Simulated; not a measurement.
Levels about the gap of amorphous Si₂₄O₃₆N₈ (68 atoms in a cell of 861 Å³, 2.63 g/cm³; zone centre alone, so wide bands show as single levels with stretches between that a denser mesh fills), at the geometry that PBE relaxed, where it gives 0.0 GPa on a denser mesh. The participation number counts the atoms over which a state spreads; weights are charges in smoothed Voronoi cells. The levels come from a single point, so bond lengths are those of that geometry. Method of the levels: PBE, scalar-relativistic without spin-orbit coupling. Sampling: the zone centre alone; Fermi-Dirac width 0.02 eV; no spin polarisation. At PBE the levels at the filled edge of the gap are localised, largest on N atoms with three neighbours, while the lowest empty level is spread over most of the cell.

A CHGNet melt-quench gave the starting glass, which DFT then relaxed. O and N atoms were pushed apart under 1.9 Å during the dynamics, to hinder bonds among them. The hot cell started wider than the set density and was brought back towards it in steps. It is the lowest in DFT energy of 2 quenches. It is a model cell: composition and starting density were chosen by hand, and all elements were melted together. No dispersion term was used. Its density started from a set value of 2.77 and ended at 2.63 g/cm³. Cooling (nominally 150 K/ps over its main leg) ran many orders faster than in experiment, which tends to leave more defects and strain. One small periodic cell is one sample of the glass; other quenches scatter about these values. The volume was free in the relaxation, at fixed shape. Stress components on the final sampling reach 3.1 GPa.

```csv
"E - E(highest filled), eV",filling,participation number,largest on,weight N,weight Si,weight O
-1.16,filled,6.3,"N, 3 neighbours",0.60,0.09,0.31
-1.09,filled,4.8,"N, 3 neighbours",0.54,0.08,0.38
-1.07,filled,5.4,"N, 3 neighbours",0.58,0.09,0.33
-0.87,filled,5.9,"N, 3 neighbours",0.49,0.07,0.44
-0.71,filled,5.0,"N, 3 neighbours",0.62,0.08,0.30
-0.64,filled,5.0,"N, 3 neighbours",0.54,0.07,0.39
0.00,filled,3.4,"N, 3 neighbours",0.80,0.09,0.11
4.02,empty,60.0,"Si, 4 neighbours",0.13,0.35,0.52
5.20,empty,13.1,"Si, 4 neighbours",0.19,0.53,0.29
5.60,empty,39.8,"Si, 4 neighbours",0.13,0.47,0.40
5.78,empty,39.8,"Si, 4 neighbours",0.16,0.46,0.38
5.87,empty,30.5,"Si, 4 neighbours",0.12,0.46,0.42
5.97,empty,41.3,"Si, 4 neighbours",0.14,0.41,0.44
6.06,empty,37.5,"O, 2 neighbours",0.13,0.43,0.44
```

Most localised among these is the filled level at +0.00 eV, on a N atom, which has 3 neighbours (Si 1.72 Å, Si 1.75 Å, Si 1.78 Å).
